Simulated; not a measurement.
**Pb(S,Se,Te): Pb$_{8}$SSe$_{4}$Te$_{3}$**

A 16-atom cell of Pb(S,Se,Te) started in the rock salt structure, site fractions S 0.125, Se 0.500, Te 0.375, short-range order -0.12 among the nearest mixed sites (0 is random, a negative value favours unlike neighbours), space group C2/m at the end, an ordered arrangement that its symmetry holds.

The mixing enthalpy is taken against the end members in the rock salt type, relaxed in the same cell and mesh.

Method: PBE (plane waves to 420 eV, PAW). Spin–orbit coupling is left out; with elements this heavy it can move edges by tenths of an eV. Its k-point mesh 4×4×4, Fermi–Dirac width 0.01 eV.

- volume per atom: 31.61 Å³
- Pb–Se bonds: 3.131 Å on average, from 3.096 to 3.165 (24)
- Pb–Te bonds: 3.244 Å on average, from 3.229 to 3.276 (18)
- Pb–S bonds: 3.055 Å on average, from 3.051 to 3.056 (6)
- mixing enthalpy per site of the mixed sublattice: 30 meV
- departure of the mean lattice parameter from Vegard's line: under 0.15 %, inside the noise of the relaxations
- PBE gap over the mesh and listed points off it: 0.32 eV

```yaml
crystal:
  lattice:
    - [-0.00281, 6.32283, 6.32280]
    - [6.32283, -0.00281, 6.32280]
    - [6.32231, 6.32231, -0.00229]
  atoms:
    - { symbol: Pb, position: [0.00888, 0.00888, 0.00185] }
    - { symbol: Pb, position: [0.00001, 0.00001, 0.48937] }
    - { symbol: Pb, position: [0.00327, 0.48642, 0.99674] }
    - { symbol: Pb, position: [0.01358, 0.49673, 0.50326] }
    - { symbol: Pb, position: [0.48642, 0.00327, 0.99674] }
    - { symbol: Pb, position: [0.49673, 0.01358, 0.50326] }
    - { symbol: Pb, position: [0.49999, 0.49999, 0.01063] }
    - { symbol: Pb, position: [0.49112, 0.49112, 0.49815] }
    - { symbol: Se, position: [0.25000, 0.25000, 0.25000] }
    - { symbol: S, position: [0.25000, 0.25000, 0.75000] }
    - { symbol: Se, position: [0.25000, 0.75000, 0.25000] }
    - { symbol: Te, position: [0.25000, 0.75000, 0.75000] }
    - { symbol: Se, position: [0.75000, 0.25000, 0.25000] }
    - { symbol: Te, position: [0.75000, 0.25000, 0.75000] }
    - { symbol: Te, position: [0.75000, 0.75000, 0.25000] }
    - { symbol: Se, position: [0.75000, 0.75000, 0.75000] }
```
